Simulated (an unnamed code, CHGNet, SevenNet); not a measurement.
# Rutile OsO2: lattice constant a by level of theory

No measured value is used here.

| level (code) | value (Å) |
|---|---|
| CHGNet 0.3.0 | 4.539 |
| SevenNet-l3i5 | 4.521 |
| LDA (unnamed code) | 4.420 |
| PBEsol (unnamed code) | 4.455 |
| PBEsol+SOC (unnamed code) | 4.468 |

The crystal itself was run without spin with LDA, PBEsol; a magnetic state was not tried in these runs. Density-functional levels without +SOC have no spin–orbit coupling. LDA, PBEsol, PBEsol+SOC: the run has no spin polarisation, so it can have missed a magnetic state. The unnamed code's density-functional and Hartree–Fock values are scalar-relativistic unless marked +SOC, with PAW data made under PBE.

Machine-learned potentials (CHGNet 0.3.0, SevenNet-l3i5) are trained on DFT data: a solid inside that data is no test of them.

The unnamed code is an electronic-structure program.
